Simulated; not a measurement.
A structure of GaS on GaS (facing atoms over hollows or bridges) off equilibrium:

```yaml
crystal:
  lattice:
    - [3.59134, 0.00000, 0.00000]
    - [-1.79567, 3.11019, 0.00000]
    - [0.00000, 0.00000, 30.58000]
  atoms:
    - { symbol: S, position: [0.66667, 0.33333, 0.29431] }
    - { symbol: Ga, position: [0.33333, 0.66667, 0.32995] }
    - { symbol: Ga, position: [0.33333, 0.66667, 0.41040] }
    - { symbol: S, position: [0.66667, 0.33333, 0.44604] }
    - { symbol: S, position: [0.00000, 0.00000, 0.55396] }
    - { symbol: Ga, position: [0.66667, 0.33333, 0.58960] }
    - { symbol: Ga, position: [0.66667, 0.33333, 0.67005] }
    - { symbol: S, position: [0.00000, 0.00000, 0.70569] }
```

Calculation: PBE+D3(BJ) (plane waves to 420 eV, PAW). Spin–orbit coupling is left out. Its k-point mesh 9×9×1, Fermi–Dirac width 0.01 eV. A dipole correction is on.

Question: What forces act on the atoms (eV/Å, in the order given)?

Answer: 
| atom | Fx | Fy | Fz |
|---|---|---|---|
| S1 | 0.000 | 0.000 | -0.018 |
| Ga2 | 0.000 | 0.000 | 0.089 |
| Ga3 | 0.000 | 0.000 | -0.046 |
| S4 | 0.000 | 0.000 | 0.032 |
| S5 | 0.000 | 0.000 | -0.034 |
| Ga6 | 0.000 | 0.000 | 0.048 |
| Ga7 | 0.000 | 0.000 | -0.090 |
| S8 | 0.000 | 0.000 | 0.018 |
